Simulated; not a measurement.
# How far PBE and r2SCAN part for Hf, uniaxial strain ε_yy = −2.44 %

Start from Hf in the hcp (Mg type) structure (space group P6_3/mmc, No. 194; a = 3.2040 Å, c = 5.0726 Å; relaxed with 0.1 eV smearing). Axes: x lies along a and z along c of the hexagonal cell.

(Cell as relaxed with PBE.)

Levels (PAW): PBE (420 eV, no spin-orbit coupling); r2SCAN (500 eV, no spin-orbit coupling).

Each level relaxes its own structure.

```json
[
 {"base": "volume per atom", "PBE": "22.55 Å³", "r2SCAN": "22.36 Å³"},
 {"base": "lattice parameter a", "PBE": "3.204 Å", "r2SCAN": "3.198 Å"},
 {"base": "band gap", "PBE": "zero", "r2SCAN": "zero"}
]
```

Now apply this change: the cell is compressed by 2.44 % along y with no lateral relaxation, atoms relaxed at fixed cell.

```json
[
 {"quantity": "largest internal atomic displacement", "PBE": "0.018 Å", "r2SCAN": "[?]"},
 {"quantity": "stress (xx, yy, zz, yz, xz, xy; compression positive)", "PBE": "(1.9, 4.6, 1.7, 0.0, 0.0, 0.0) GPa", "r2SCAN": "[?]"},
 {"quantity": "energy relative to the base (free energy F)", "PBE": "+7.6 meV/atom", "r2SCAN": "[?]"},
 {"quantity": "shortest interatomic distance", "PBE": "3.122 Å", "r2SCAN": "[?]"}
]
```

### Question
What does r2SCAN give?

### Answer

- largest internal atomic displacement, r2SCAN: 0.018 Å
- stress (xx, yy, zz, yz, xz, xy; compression positive), r2SCAN: (2.0, 4.9, 1.6, 0.0, 0.0, 0.0) GPa
- energy relative to the base (free energy F), r2SCAN: +8.1 meV/atom
- shortest interatomic distance, r2SCAN: 3.111 Å

PBE's energy relative to the base lies 0.5 meV/atom below r2SCAN's; PBE's shortest interatomic distance lies 0.0117 Å above r2SCAN's (0.4 %); the two agree on the largest internal atomic displacement. Neither level is exact; r2SCAN is the comparison here, not a measurement.

Stability against distortions was not tested. All final runs are without spin polarisation.
